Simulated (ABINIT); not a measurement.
**A self-consistent single point of Sr2Mg (I4/mmm, 3 atoms in the cell) with ABINIT**

Level of theory: LDA (PW92), norm-conserving pseudopotentials (PseudoDojo nc-sr-04 LDA standard) (plane waves; ABINIT).

The input file:

```
# Sr2Mg, PseudoDojo nc-sr-04 LDA standard
pp_dirpath "./"
pseudos "Sr.upf, Mg.upf"
acell 7.8813873402 7.8813873402 7.8813873402 Angstrom
rprim
        -0.2701048569    0.2701048569    0.9241681300
         0.2701048569   -0.2701048569    0.9241681300
         0.2701048569    0.2701048569   -0.9241681300
natom 3
ntypat 2
znucl 38 12
typat 1 1 2
xred
         0.3580300000    0.3580300000    0.0000000000
         0.6419700000    0.6419700000    0.0000000000
         0.0000000000    0.0000000000    0.0000000000
ecut 42 Ha
ixc 7
occopt 7
tsmear 0.1 eV
nband 21
kptopt 1
ngkpt 5 5 5
nshiftk 1
shiftk 0 0 0
nstep 100
tolvrs 1.0e-11
prtwf 0
prtden 0
enunit 1
```

Output, abridged:

```
 Symmetries : space group I4/m m m (#139); Bravais tI (body-center tetrag.)

 -outvars: echo values of preprocessed input variables --------
            acell      1.4893663620E+01  1.4893663620E+01  1.4893663620E+01 Bohr
             ecut      4.20000000E+01 Hartree
           enunit           1
              ixc           7
         kptrlatt        5    0    0      0    5    0      0    0    5
          kptrlen      4.02285088E+01
            natom           3
            nband          21
            ngfft          90      90      90
             nkpt          18
            nstep         100
             nsym          16
           ntypat           2
           occopt           7
            rprim     -2.7010485690E-01  2.7010485690E-01  9.2416813000E-01
                       2.7010485690E-01 -2.7010485690E-01  9.2416813000E-01
                       2.7010485690E-01  2.7010485690E-01 -9.2416813000E-01
          spgroup         139
           tolvrs      1.00000000E-11
           tsmear      3.67493254E-03 Hartree
            typat      1  1  2
             xred      3.5803000000E-01  3.5803000000E-01  0.0000000000E+00
                       6.4197000000E-01  6.4197000000E-01  0.0000000000E+00
                       0.0000000000E+00  0.0000000000E+00  0.0000000000E+00
            znucl       38.00000   12.00000

== DATASET  1 ==================================================================

 Exchange-correlation functional for the present dataset will be:
  LDA: Perdew-Wang 92 LSD fit to Ceperley-Alder data - ixc=7
 Citation for XC functional:
  J.P.Perdew and Y.Wang, PRB 45, 13244 (1992)

 Real(R)+Recip(G) space primitive vectors, cartesian coordinates (Bohr,Bohr^-1):
 R(1)= -4.0228509  4.0228509 13.7642493  G(1)=  0.0000000  0.1242900  0.0363260
 R(2)=  4.0228509 -4.0228509 13.7642493  G(2)=  0.1242900  0.0000000  0.0363260
 R(3)=  4.0228509  4.0228509-13.7642493  G(3)=  0.1242900  0.1242900  0.0000000
 Unit cell volume ucvol=  8.9100551E+02 bohr^3
 Angles (23,13,12)=  1.48658987E+02  1.48658987E+02  4.49135029E+01 degrees

 getcut: wavevector=  0.0000  0.0000  0.0000  ngfft=  90  90  90
         ecut(hartree)=     42.000   => boxcut(ratio)=   2.07211

12 -1012 2 -1 1812                            pspcod,pspxc,lmax,lloc,mmax
     nproj     2     2     2

12 -1012 1 -1 1510                            pspcod,pspxc,lmax,lloc,mmax
     nproj     2     2     0

   1.01028627E+03                                ecore*ucvol(ha*bohr**3)

_setup2: Arith. and geom. avg. npw (full set) are   11583.816   11583.809

--- !BeginCycle
solver: {iscf: 7, nstep: 100, nline: 4, wfoptalg: 0, }
tolerances: {tolvrs: 1.00E-11, }
...

     iter   Etot(hartree)      deltaE(h)  residm     vres2
 ETOT  1  -127.76752488957    -1.278E+02 1.563E-01 2.214E+02
 ETOT  2  -127.82166346138    -5.414E-02 3.850E-03 1.806E+01
 ETOT  3  -127.82217871965    -5.153E-04 7.912E-04 3.778E+00
 ETOT  4  -127.82221868578    -3.997E-05 4.186E-04 5.340E-02
 ETOT  5  -127.82222115102    -2.465E-06 1.338E-04 6.907E-03
 ETOT  6  -127.82222138640    -2.354E-07 8.859E-05 5.995E-05
 ETOT  7  -127.82222138827    -1.868E-09 4.898E-05 5.023E-06
 ETOT  8  -127.82222138853    -2.607E-10 4.573E-05 7.260E-07
 ETOT  9  -127.82222138855    -2.079E-11 3.374E-05 4.188E-08
 ETOT 10  -127.82222138854     1.594E-11 4.136E-05 1.165E-10
 ETOT 11  -127.82222138853     3.610E-12 2.907E-05 1.143E-11
 ETOT 12  -127.82222138854    -9.877E-12 3.408E-05 3.764E-13

 At SCF step   12       vres2   =  3.76E-13 < tolvrs=  1.00E-11 =>converged.

 Cartesian components of stress tensor (hartree/bohr^3)
  sigma(1 1)=  6.93553652E-05  sigma(3 2)=  0.00000000E+00
  sigma(2 2)=  6.93553652E-05  sigma(3 1)=  0.00000000E+00
  sigma(3 3)=  5.78961477E-05  sigma(2 1)=  0.00000000E+00

 ----iterations are completed or convergence reached----

 reduced coordinates (array xred) for    3 atoms
       0.358030000000      0.358030000000      0.000000000000
       0.641970000000      0.641970000000      0.000000000000
       0.000000000000      0.000000000000      0.000000000000
 cartesian forces (eV/Angstrom) at end:
    1      0.00000000000000    -0.00000000000000     0.03722237668950
    2     -0.00000000000000    -0.00000000000000    -0.03722237668950
    3      0.00000000000000     0.00000000000000    -0.00000000000000
 frms,max,avg= 1.7546797E-02 3.7222377E-02   0.000E+00  0.000E+00  0.000E+00 e/A
 length scales= 14.893663620170 14.893663620170 14.893663620170 bohr
              =  7.881387340200  7.881387340200  7.881387340200 angstroms
 Fermi (or HOMO) energy (eV) =   3.90328   Average Vxc (eV)=  -7.96321
 Eigenvalues (   eV  ) for nkpt=  18  k points:
 kpt#   1, nband= 21, wtk=  0.00800, kpt=  0.0000  0.0000  0.0000 (reduced coord)
 -71.52833  -38.96567  -38.95407  -38.95407  -32.42167  -32.41071  -14.51852  -14.38611
 -14.38611  -14.36469  -14.36469  -14.35914   -0.51884    2.38048    2.95747    4.85546
   5.14076    5.88969    6.30706    6.30706    6.96278
 prteigrs : prtvol=0 or 1, do not print more k-points.

--- !EnergyTerms
comment             : Components of total free energy in Hartree
kinetic             :  5.18670418945926E+01
hartree             :  3.89125764472819E+01
xc                  : -2.41922361142961E+01
Ewald energy        : -6.36325325200406E+01
psp_core            :  1.13387208472370E+00
local_psp           : -1.24174804914470E+02
non_local_psp       : -7.73565707786121E+00
internal            : -1.27821740200070E+02
'-kT*entropy'       : -4.81188473855778E-04
total_energy        : -1.27822221388544E+02
total_energy_eV     : -3.47821953204156E+03
band_energy         : -2.44668096738639E+01
...

-Cartesian components of stress tensor (GPa)         [Pressure= -1.9281E+00 GPa]
- sigma(1 1)=  2.04050495E+00  sigma(3 2)=  0.00000000E+00
- sigma(2 2)=  2.04050495E+00  sigma(3 1)=  0.00000000E+00
- sigma(3 3)=  1.70336319E+00  sigma(2 1)=  0.00000000E+00

 Calculation completed.
```

The run converged in 12 iterations.

The starting cell comes from a database of computed structures (which also holds hypothetical and non-ambient phases and stackings), without a prior relaxation at this level. Its lattice was rescaled by up to half a per cent.

Cost on one core of a shared machine: roughly 5 min.
